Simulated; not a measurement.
# Polar-o HfO2 (model structure): formation enthalpy by level of theory

No measured value is used here.

```json
[
 {"level (code)": "LDA", "value (eV/atom)": "-3.851"},
 {"level (code)": "PBE", "value (eV/atom)": "-3.433"},
 {"level (code)": "PBEsol", "value (eV/atom)": "-3.545"},
 {"level (code)": "r²SCAN", "value (eV/atom)": "-3.782"},
 {"level (code)": "HSE06", "value (eV/atom)": "-3.615"}
]
```

Density-functional levels without +SOC have no spin–orbit coupling, which shifts binding energies of heavy elements. HSE06: hybrids on metals are sensitive to the k mesh and can open a false gap. Values are at the level's own relaxed cell; HSE06 at the r²SCAN cell. The program's density-functional and Hartree–Fock values are scalar-relativistic unless marked +SOC, with PAW data made under PBE.

A model structure was made by putting elements into a prototype or built by hand; it is no filed structure, need not be a known phase, and can be a saddle point held by its symmetry.

The program is a code for electronic structure.
